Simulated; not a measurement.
Substrate model: Si(100) 2x1 dimer surface, one row of 4 dimers, 5 layers, bottom layer H-capped and fixed, every top atom capped by H; cell 7.7 x 15.3 Å; two neighbouring H replaced by OH; about 5 Å thick over the host's atoms, 24 atoms held; the lower dihydride is canted and the layers over it are shifted sideways by a few tenths of an Å, alike in all states. Computed with PBE-D3(BJ) (plane waves to 420 eV, PAW). k mesh 2 x 1 x 1. The slab states were run without spin polarisation. Slab thickness, cell and mesh are as stated and are not converged limits. Barriers come from a climbing-image nudged elastic band between relaxed ends, or a saddle search from its top (force threshold 0.05 eV/Å), without zero-point or thermal terms. A partial Hessian shows a single imaginary mode at the top, within the atoms moved. The ends were relaxed from one prepared geometry each.

Consider this step: BH3 exchanges a ligand with a surface O-H group and H2 forms. Bonds to break: O(62)-H(63), B(a0)-H(a2). Bonds to form or keep: O(62)-B(a0), H(63)-H(a2).

Relaxed start, atoms near the reaction:

```
atom    x (Å)   y (Å)   z (Å)
------  -----  ------  ------
Si(3)   4.076   4.477   7.613
Si(7)   4.720   6.368   6.368
H(31)   4.623   4.475   9.010
Si(32)  1.680   8.306   7.616
Si(34)  4.067   8.314   7.484
Si(35)  4.071  12.145   7.619
Si(38)  4.711  10.256   6.369
H(61)   4.620  12.122   9.013
O(62)   4.577   8.301   9.167
H(63)   3.852   8.409   9.810
O(64)   1.466   8.283   9.272
H(65)   8.200   8.285   9.589
B(a0)   5.992   8.955   9.579
H(a1)   5.754   9.924  10.262
H(a2)   6.613   8.080  10.171
H(a3)   6.497   9.243   8.501
```

Task: What does the calculation give for this step?

Result: Barrier 1.17 eV forward and 1.36 eV back, reaction energy -0.19 eV (the top comes from a saddle search started at the highest image of an unfinished band).

Task: How long are the bonds that change, at the top of the path?

Result: 
```json
[
 {"pair": "O(62)-H(63)", "start (Å)": "0.98", "top (Å)": "1.26", "end (Å)": "2.98"},
 {"pair": "O(62)-B(a0)", "start (Å)": "1.61", "top (Å)": "1.57", "end (Å)": "1.35"},
 {"pair": "H(63)-H(a2)", "start (Å)": "2.80", "top (Å)": "1.04", "end (Å)": "0.75"},
 {"pair": "B(a0)-H(a2)", "start (Å)": "1.23", "top (Å)": "1.33", "end (Å)": "3.04"}
]
```

Here BH3 is the monomer.
